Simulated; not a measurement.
TiN (rock salt; ideal stoichiometry), cell Ti32N32, begun in the crystal structure, held near 10 GPa [in the run: it stayed crystalline; mean temperature 290 K (target 300 K)]; MD at a mean temperature of 290 K and a mean pressure of 9.7 GPa, 7.5 ps sampled (in preparation the cell's shape was held), k-points: one point, (1/4, 1/4, 1/4), no spin polarisation or spin-orbit coupling.

Prepared at the same level. The single k-point off the zone centre breaks the cell's symmetry and adds a spurious shear stress. Nuclei are classical, so zero-point motion is missing. On the run's last frame a denser k-mesh moved the forces by 0.148 eV/Å rms, the static pressure by -0.19 GPa and the free energy by -3 meV/atom, which is about how far such values are converged. Warnings of the run: stress scf threshold loose, symmetry auto disabled.

**Question.** Estimate the volume per atom; first peak of g(Ti-Ti); N-Ti-N angle (bonds up to N-Ti 2.90 Å) that PBE returns for this input.

**Answer.** 
The volume per atom comes out as 9.4 Å³ and the first peak of g(Ti-Ti) is 2.98 Å, height 10.8. The N-Ti-N angle comes out as mean 107°, spread 34°, most frequent near 90°.
